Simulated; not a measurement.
# A short convergence ladder for FeNi (R-3m, 2 atoms in the cell)

```
FeNi
1.0
    1.25164     0.72264     4.11099
   -1.25164     0.72264     4.11099
    0.00000    -1.44527     4.11099
Fe Ni
1 1
Direct
  0.00000   0.00000   0.00000
  0.50000   0.50000   0.50000
```
Moments meant for the start (each program seeds them in its own way; μB, in the order of the atoms Fe Ni): 4.0 2.0.

Base method: LDA (PW92), default PAW files made with PBE (plane waves).

Base settings: basis.ecutwfc = 420 eV; kpoints.mp_grid.grid = 13 13 13; hamiltonian.xc = lda; hamiltonian.pseudopotentials = {kind: paw} (the program's default PAW files); magnetization.spin_polarized = true; scf.occupations.method = fermi_dirac; scf.occupations.width = 0.1 eV.

Core times come from one kind of shared machine, to one figure; runs under 30 s give none. Runs with the same 4 relaxation steps range from 0.5 to 1 in relative time, so the time column shows scatter of the machine and no trend with the threshold.

**The force threshold of a relaxation**

On FeNi (R3m, 2 atoms in the cell): one atom moved by 0.15 angstrom.

In this ladder: relax = atoms.

The mesh stays at the base's, so the ladder's end is converged at best in this setting alone.

Only quantities that move along the ladder and can be compared are tabulated.

```csv
relax.f_tol,largest force left (eV/Å),relaxation steps,core time / last (rough)
0.2 eV/Å,0.0089,3,0.8
0.1 eV/Å,0.0087,4,0.6
0.05 eV/Å,0.0087,4,1
0.03 eV/Å,0.0086,4,0.6
0.02 eV/Å,0.0086,4,1
0.01 eV/Å,0.0086,4,0.5
0.005 eV/Å,0.0001,5,1
0.002 eV/Å,0.0001,5,0.7
0.001 eV/Å,0.0001,6,1
```

Coarsest relax.f_tol that holds the largest force left within 0.005 eV/Å of the last step, with all finer ones: 0.005 eV/Å; the step before is off by 0.0085 eV/Å.

On the base run: the starting cell comes from a database of computed structures (which also holds hypothetical and non-ambient phases and stackings), without a prior relaxation at this level. Its lattice was rescaled by up to half a per cent. The magnetic order is the one reached from the typed start; others were not searched systematically. In the base run, with a pressure of about -15 GPa the cell is away from its equilibrium volume at this level.

Keys are those of the program.
